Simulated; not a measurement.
ZrH2 (I4/mmm, No. 139)

Level of theory: LDA (plane waves, PAW).

Settings: plane-wave cutoff 520 eV, 22×22×22 k mesh, Fermi–Dirac smearing 0.05 eV, scalar-relativistic PAW data made under PBE.

Cell (relaxed at this level):

```cif
data_H4Zr2
_chemical_formula_sum 'Zr2 H4'
_space_group_name_H-M_alt 'I4/mmm'
_space_group_IT_number 139
_space_group_name_Hall '-I 4 2'
_cell_length_a 3.49564
_cell_length_b 3.49564
_cell_length_c 4.30717
_cell_angle_alpha 90.000
_cell_angle_beta 90.000
_cell_angle_gamma 90.000
loop_
_atom_site_label
_atom_site_type_symbol
_atom_site_symmetry_multiplicity
_atom_site_Wyckoff_symbol
_atom_site_fract_x
_atom_site_fract_y
_atom_site_fract_z
_atom_site_occupancy
Zr1 Zr 2 a 0.00000 0.00000 0.00000 1
H1 H 4 d 0.00000 0.50000 0.25000 1
```
(The calculation used a cell of 3 atoms; values per cell refer to that cell.)

```
Item                    Result
---------------  -------------
band gap         zero (no gap)
bulk modulus B0        144 GPa
```

Note: the relaxation could not lower the start's symmetry, so the cell can be a saddle point above a distorted one; the bulk modulus is −V dP/dV from two relaxed cells at ±2 % in volume; the volume lies 5 % below that of the published cell.

Spin–orbit coupling is not included.

Static lattice: no zero-point or thermal effects.

Computing time: roughly 2.9 core-minutes.
